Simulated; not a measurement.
The parent structure is InAs in the zinc blende structure (space group F-43m, No. 216; a = 6.186 Å). Axes: x, y, z lie along the cube axes.

Computed with PBE/PAW, without spin-orbit coupling.

Before the change:

* **Volume per atom**: 29.59 Å³

Now apply this change: compressive biaxial strain of 0.50 % in the plane normal to [001], as in epitaxy on a mismatched substrate; the out-of-plane cell vector and the atoms relax.

**Question.** How does this affect the volume per atom and energy relative to the base?

**Answer.** The volume per atom decreases by 0.137 Å³, from 29.59 Å³ to 29.46 Å³; the energy increases by 0.3 meV/atom.

A case with no gap was solved on a k-mesh chosen for an insulator, which is coarse for it. No phonon test of stability was made. All final runs are without spin polarisation.
